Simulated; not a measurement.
# GaN, response to strain

Take GaN in the zinc blende structure (space group F-43m, No. 216; a = 4.5485 Å) as the base. Axes: x, y, z lie along the cube axes.

Strains are applied to the cell and any free atomic positions relax; under biaxial strain the out-of-plane vector relaxes too.

Method: PBE/PAW, without spin-orbit coupling.

```tsv
change	electron mass	out-of-plane strain	band gap
base	0.14 mₑ (at Γ)	–	1.54 eV
biaxial strain −2.50 %, plane normal [111], relaxed out of plane	0.15 mₑ out of plane, 0.16 mₑ in plane (at Γ)	+1.07 %	1.67 eV
biaxial strain −1.67 %, plane normal [111], relaxed out of plane	0.15 to 0.16 mₑ, depending on direction (at Γ)	+0.71 %	1.64 eV
biaxial strain −0.83 %, plane normal [111], relaxed out of plane	0.15 mₑ (at Γ)	+0.35 %	1.60 eV
biaxial strain −0.42 %, plane normal [111], relaxed out of plane	0.14 mₑ (at Γ)	+0.18 %	1.57 eV
biaxial strain +0.42 %, plane normal [111], relaxed out of plane	0.14 mₑ (at Γ)	-0.17 %	1.47 eV
biaxial strain +1.25 %, plane normal [111], relaxed out of plane	0.13 mₑ (at Γ)	-0.50 %	1.34 eV
biaxial strain +1.67 %, plane normal [111], relaxed out of plane	0.13 mₑ (at Γ)	[?]	[?]
biaxial strain +2.08 %, plane normal [111], relaxed out of plane	–	-0.82 %	1.21 eV
biaxial strain +2.50 %, plane normal [111], relaxed out of plane	–	-0.98 %	1.14 eV
```

What belongs in the blanks?


- biaxial strain +1.67 %, plane normal [111], relaxed out of plane, out-of-plane strain: -0.67 %
- biaxial strain +1.67 %, plane normal [111], relaxed out of plane, band gap: 1.27 eV

Masses are band curvatures over ±0.01 Å⁻¹ around the edge. Stability against distortions was not tested. This is not the structure that GaN has at room temperature and ambient pressure.
